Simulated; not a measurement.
**Ni2Si: ↑↓↓↑↑↓↓↑ start, q = (0, 1/2, 0), 12 atoms**

Start from Ni$_{2}$Si (space group P6_3/mmc, No. 194; a = 3.869 Å, c = 4.917 Å; non-magnetic).

One thing is altered: the moments start antiparallel in the pattern ↑↓↓↑↑↓↓↑ in a 12-atom cell (cell doubled with q = (0, 1/2, 0) in the reciprocal basis of the base), and the cell is relaxed again.

The values are results of PBEsol, PAW, 420 eV (no spin-orbit coupling), not measurements. Γ-centred 12×12×8 mesh, Fermi–Dirac width 0.05 eV, for the changed cell.

The volume per atom remains 10.62 Å³ and the energy hardly moves (to 0.01 eV only: unlike meshes or grids). The band gap remains zero.

Final structure (reduced to the 6-atom non-magnetic cell, which the final run and its mesh use):

```
Ni2Si
1.0
    1.93453    -3.34948     0.00000
    1.93453     3.34948     0.00000
    0.00000     0.00000     4.91717
Si Ni
2 4
Direct
  0.33328   0.66672   0.75000
  0.66672   0.33328   0.25000
  0.66665   0.33335   0.75000
  0.33335   0.66665   0.25000
  0.00000   0.00000   0.50000
  0.00000   0.00000   0.00000
```

Cost of the whole job for the changed cell (relaxation, final SCF and bands): about 30 core-minutes (a rough figure).

No phonon test of stability was made. Starting moments died away, wholly or in part, for ↑↓↓↑↑↓↓↑ start, q = (0, 1/2, 0), 12 atoms and the base; another magnetic solution may exist. All final runs are without spin polarisation.
